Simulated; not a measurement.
Generalised stacking-fault line: AlN (wurtzite), pyramidal I {10-11} plane, cut in the gap of 0.51 Å between Al and N layers, slip along 1/3<11-20>

All values below come from PBE (plane waves to 420 eV, PAW).

One fault in a tilted periodic cell of 24 layers (14.310 Å high, held); atoms relax along the normal alone, which with the held height raises the peaks somewhat. Slip vector 3.130 Å long. k-points: Γ-centred 9×5×2 mesh; occupations: Fermi-Dirac, 0.050 eV; spin polarisation not allowed. No spin-orbit coupling.

```tsv
fraction of slip	γ (mJ/m²)
0.000	0
0.083	556
0.167	1993
0.250	3656
0.333	5087
0.417	6051
0.500	6392
0.583	6051
0.667	5087
0.750	3656
0.833	1993
0.917	556
```

```
Quantity                                                                                             Value
--------------------------------------------------------------------------  ------------------------------
highest fault energy on the line                                            6390 mJ/m² at 0.50 of the slip
inner minima (faults that can rest on this line)                               none on the points computed
steepest rise (ideal shear stress of rigid slip, from neighbouring points)                          64 GPa
pressure of the held cell at the peak                                                             4.39 GPa
```
